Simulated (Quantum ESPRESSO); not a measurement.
# Short convergence ladders for LiHg (Pm-3m, 2 atoms in the cell)

```yaml
crystal:
  lattice:
    - [3.28482, 0.00000, 0.00000]
    - [0.00000, 3.28482, 0.00000]
    - [0.00000, 0.00000, 3.28482]
  atoms:
    - { symbol: Li, position: [0.50000, 0.50000, 0.50000] }
    - { symbol: Hg, position: [0.00000, 0.00000, 0.00000] }
```

Base method: LDA (PW92), PseudoDojo standard norm-conserving (LDA) pseudopotentials (plane waves; Quantum ESPRESSO).

Base settings: ecutwfc = 75 Ry; occupations = smearing; smearing = gaussian; degauss = 0.0073499 Ry; potentials = {Li: Li.upf, Hg: Hg.upf}; K_POINTS = automatic 8 8 8 0 0 0; conv_thr = 1e-11 Ry.

Core times come from one kind of shared machine, to one figure; runs under 30 s give none.

**Zone-centre phonons against the cutoff**

In this ladder: ph.x.tr2_ph = 1e-14; ph.x.fildyn = dyn.G; dynmat.x.fildyn = dyn.G; dynmat.x.asr = crystal.

The mesh stays at the base's, so the ladder's end is converged at best in this setting alone.

Frequencies are those of the unrelaxed cell, without the LO-TO term of polar crystals.

Only quantities that move along the ladder and can be compared are tabulated.

```csv
ecutwfc,highest zone-centre frequency (cm⁻¹)
38 Ry,255.8
45 Ry,248.7
52 Ry,250.3
64 Ry,249.0
75 Ry,249.1
112 Ry,249.1
```

Coarsest ecutwfc that holds the highest zone-centre frequency within 5 cm⁻¹ of the last step, with all finer ones: 45 Ry; the step before is off by 6.7 cm⁻¹.

**Zone-centre phonons against the SCF threshold**

In this ladder: ph.x.tr2_ph = 1e-14; ph.x.fildyn = dyn.G; dynmat.x.fildyn = dyn.G; dynmat.x.asr = crystal.

The mesh stays at the base's, so the ladder's end is converged at best in this setting alone.

Frequencies are those of the unrelaxed cell, without the LO-TO term of polar crystals.

Only quantities that move along the ladder and can be compared are tabulated.

```tsv
conv_thr	highest zone-centre frequency (cm⁻¹)	core time / last (rough)
7.3e-05 Ry	370.2	0.9
7.3e-07 Ry	244.9	0.9
7.3e-09 Ry	249.4	1.0
7.3e-11 Ry	249.2	1
7.3e-13 Ry	249.1	1
```

Coarsest conv_thr that holds the highest zone-centre frequency within 1 cm⁻¹ of the last step, with all finer ones: 7.3e-09 Ry; the step before is off by 4.2 cm⁻¹.

On the base run: the starting cell comes from a database of computed structures (which also holds hypothetical and non-ambient phases and stackings), without a prior relaxation at this level. Its lattice was rescaled by up to half a per cent.
